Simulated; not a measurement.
A 85-atom cell of O interstitial started at a bond centre in beta Si3N4, charge 0, off equilibrium (a step of a relaxation). Computed with PBE, PAW (plane waves to 420 eV). 2×2×2 shifted k-points, no spin polarisation. The relaxation began from host sites, with small random moves. Other starts of this defect can end lower.

```
85
Lattice="7.664 0.000 0.000 0.000 13.274 0.000 0.000 0.000 8.780" Properties=species:S:1:pos:R:3 pbc="T T T"
Si     0.258     2.117     0.727
Si     1.516     5.607     0.737
Si     1.605     8.228     2.209
Si     2.211    11.731     0.731
Si     2.554     1.108     2.215
Si     3.641     3.928     2.199
Si     4.030     9.340     0.730
Si     5.182    12.092     0.731
Si     5.469     1.408     2.215
Si     5.942     5.323     0.729
Si     6.239     7.876     2.212
Si     7.428    10.603     2.196
N     -0.058     4.953     0.724
N     -0.007     8.878     2.197
N      1.105     2.059     2.224
N      1.355    11.321     2.199
N      1.576     6.492     2.232
N      2.454     0.190     0.730
N      2.423     8.675     0.732
N      2.775     4.406     0.731
N      3.917     2.204     2.177
N      3.799    11.050     0.731
N      4.827     8.883     2.222
N      5.170     4.758     2.188
N      5.136    12.990     2.235
N      6.067     7.037     0.727
N      6.370     1.422     0.728
N      6.616    11.102     0.731
Si     0.256     2.679     3.632
Si     1.430     5.478     3.652
Si     1.583     8.178     5.122
Si     2.205    11.735     3.670
Si     2.474     1.160     5.121
Si     3.656     3.928     5.122
Si     4.017     9.338     3.679
Si     5.178    12.069     3.682
Si     5.478     1.503     5.120
Si     6.085     5.123     3.635
Si     6.268     7.799     5.119
Si     7.424    10.576     5.120
N      0.029     4.417     3.601
N     -0.016     8.851     5.121
N      1.056     2.190     5.120
N      1.335    11.318     5.120
N      1.446     6.423     5.123
N      2.471     0.183     3.680
N      2.414     8.675     3.680
N      2.810     4.398     3.663
N      3.878     2.201     5.121
N      3.792    11.043     3.698
N      4.842     8.802     5.120
N      5.254     4.656     5.119
N      5.251    13.051     5.120
N      6.274     6.861     3.646
N      6.329     1.936     3.642
N      6.606    11.070     3.662
Si     0.250     2.680     6.595
Si     1.425     5.478     6.595
Si     1.603     8.228     8.036
Si     2.204    11.737     6.571
Si     2.550     1.113     8.027
Si     3.636     3.929     8.046
Si     4.015     9.338     6.561
Si     5.177    12.070     6.558
Si     5.464     1.408     8.025
Si     6.082     5.123     6.606
Si     6.239     7.880     8.026
Si     7.427    10.605     8.045
N      0.027     4.414     6.635
N     -0.008     8.880     8.043
N      1.100     2.076     8.021
N      1.355    11.322     8.043
N      1.563     6.493     8.018
N      2.464     0.186     6.564
N      2.414     8.673     6.565
N      2.811     4.403     6.580
N      3.912     2.201     8.063
N      3.790    11.044     6.541
N      4.827     8.886     8.017
N      5.177     4.740     8.051
N      5.133    12.989     8.006
N      6.271     6.859     6.594
N      6.327     1.933     6.599
N      6.606    11.071     6.580
O     -0.542     3.512     0.800
```

**Question.** Which atoms (counted from 1) feel the largest forces, and how much energy is released by the end of this relaxation?

**Answer.** 
| atom | Fx | Fy | Fz | size (eV/Å) |
|---|---|---|---|---|
| O85 | 0.26 | 3.12 | -0.18 | 3.13 |
| N13 | -1.06 | -1.82 | 0.12 | 2.11 |
| Si1 | 0.60 | 0.26 | 0.20 | 0.68 |
| Si2 | 0.36 | -0.36 | -0.04 | 0.51 |
| N27 | -0.27 | -0.38 | -0.01 | 0.47 |
| N26 | 0.11 | -0.38 | 0.03 | 0.40 |
Relaxation lowers the energy by 0.23 eV.
